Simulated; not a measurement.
ZnO (P6_3mc) under uniaxial stress zz (compression positive): electron conductivity mass by PBEsol with spin-orbit coupling, rigid bands (plane waves, PAW). The unloaded cell, whose axes the loads refer to:

```yaml
crystal:
  lattice:
    - [3.22997, 0.00000, 0.00000]
    - [-1.61498, 2.79723, 0.00000]
    - [0.00000, 0.00000, 5.21435]
  atoms:
    - { symbol: Zn, position: [0.66667, 0.33333, 0.50068] }
    - { symbol: Zn, position: [0.33333, 0.66667, 0.00068] }
    - { symbol: O, position: [0.66667, 0.33333, 0.87963] }
    - { symbol: O, position: [0.33333, 0.66667, 0.37963] }
```

| uniaxial stress zz (compression positive) (GPa) | volume per atom (Å³) | electron conductivity mass (mₑ) |
|---|---|---|
| -2 | 11.83 | ? |
| -1 | 11.80 | 0.151 |
| 0 | 11.78 | 0.153 |
| 1 | 11.75 | 0.155 |
| 2 | 11.72 | 0.157 |

Question: Fit a straight line to ln(electron conductivity mass) against the load over the rows given, and predict the row at -2 GPa.

Answer: The means are x̄ = 0.500 GPa and ȳ = -1.8709; Σ(x − x̄)(y − ȳ) = 0.06494 and Σ(x − x̄)² = 5.000, so the slope is 1.30 % per GPa, and the rows given lie within 0.0085 % of the line. At -2 GPa the line gives 0.149 mₑ; the calculation gives 0.150 mₑ, 0.62 % from it.

Masses are for dilute carriers at 300 K, harmonic means over directions unless an axis is named. Stresses and pressures are the targets of the relaxation. The structure type is held at every load. Geometry: cell and atoms relaxed with PBEsol.
